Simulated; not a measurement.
CaF2(111)-slab (9 atoms), on its own PBE lattice.

```yaml
crystal:
  lattice:
    - [3.76335, 0.00000, 0.00000]
    - [-1.88168, 3.25916, 0.00000]
    - [0.00000, 0.00000, 25.88100]
  atoms:
    - { symbol: F, position: [0.00000, 0.00000, 0.34070] }
    - { symbol: Ca, position: [0.33333, 0.66667, 0.37436] }
    - { symbol: F, position: [0.66667, 0.33333, 0.40685] }
    - { symbol: F, position: [0.33333, 0.66667, 0.46757] }
    - { symbol: Ca, position: [0.66667, 0.33333, 0.50000] }
    - { symbol: F, position: [0.00000, 0.00000, 0.53243] }
    - { symbol: F, position: [0.66667, 0.33333, 0.59315] }
    - { symbol: Ca, position: [0.00000, 0.00000, 0.62564] }
    - { symbol: F, position: [0.33333, 0.66667, 0.65930] }
```

Levels used, each named beside its values: PBE+D3(BJ) (plane waves to 420 eV, PAW); r2SCAN (plane waves to 500 eV, PAW); HSE06 (plane waves to 420 eV, PAW). Geometries and values that name no level are of the first. Scalar-relativistic, without spin–orbit coupling; PBE gaps are too small against experiment. Its k-point mesh 9×9×1, Fermi–Dirac width 0.01 eV. HSE06 ran on meshes of its own (9×9×1); its edges and gaps are taken over the mesh and over extra points off it, mostly where PBE has its edges.

All levels ran on one geometry.

```json
[
 {"level": "PBE", "mesh": "9×9×1", "gap (eV)": "6.96"},
 {"level": "r2SCAN", "mesh": "9×9×1", "gap (eV)": "7.81"},
 {"level": "HSE06", "mesh": "9×9×1", "gap (eV)": "8.88"}
]
```
